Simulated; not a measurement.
**Magnetic orders in Fe**

Take Fe in the hcp (Mg type) structure (space group P6_3/mmc, No. 194; a = 2.429 Å, c = 3.842 Å; non-magnetic; a cell from a computed database, its experimental status unchecked) as the base.

Each order is relaxed in cell and atoms; arrows give the starting signs on the magnetic atoms.

Computed with PBEsol (PAW, scalar-relativistic without spin-orbit coupling).

Notes on the quantities. space group: of the atoms, moments ignored; energy relative to the base: σ→0; to 0.01 eV only: unlike meshes or grids.

| case | volume per atom | space group | energy relative to the base |
|---|---|---|---|
| base | 9.81 Å³ | P6_3/mmc (No. 194) | 0.00 eV/atom |
| ↑↓↓↑ start, q = (0, 1/2, 0), 4 atoms | 9.94 Å³ | (withheld) | -0.01 eV/atom |
| non-magnetic | 9.81 Å³ | P6_3/mmc (No. 194) | 0.00 eV/atom |
| ↑↓↑↓ start, q = (0, 1/2, 0), 4 atoms | 9.81 Å³ | P6_3/mmc (No. 194) | 0.00 eV/atom |
| ↑↓↑↓ start, q = (0, 1/2, 1/2), 4 atoms | 9.81 Å³ | (withheld) | 0.00 eV/atom |
| ↑↓↑↓ start, q = (0, 0, 1/2), 4 atoms | 9.81 Å³ | P6_3/mmc (No. 194) | 0.00 eV/atom |
| ↑↓ start, q = (0, 0, 0), 2 atoms | 9.81 Å³ | P6_3/mmc (No. 194) | 0.00 eV/atom |

Q: Some entries are withheld; estimate them.

A: 
- ↑↓↓↑ start, q = (0, 1/2, 0), 4 atoms, space group: Cmcm (No. 63)
- ↑↓↑↓ start, q = (0, 1/2, 1/2), 4 atoms, space group: P6_3/mmc (No. 194); the moments vanish and the cell stays hcp

Other magnetic orders, which the real material may have, were not ruled out. The k-mesh was thinned below the usual density for a cell of low symmetry. Stability against distortions to lower symmetry was not tested. Seeded moments were not kept for the base, ↑↓↑↓ start, q = (0, 1/2, 0), 4 atoms, ↑↓↑↓ start, q = (0, 1/2, 1/2), 4 atoms and ↑↓↑↓ start, q = (0, 0, 1/2), 4 atoms and more. Spin-polarised in the final run: ↑↓↓↑ start, q = (0, 1/2, 0), 4 atoms; the other runs are not. This is not the structure that Fe has at room temperature and ambient pressure.
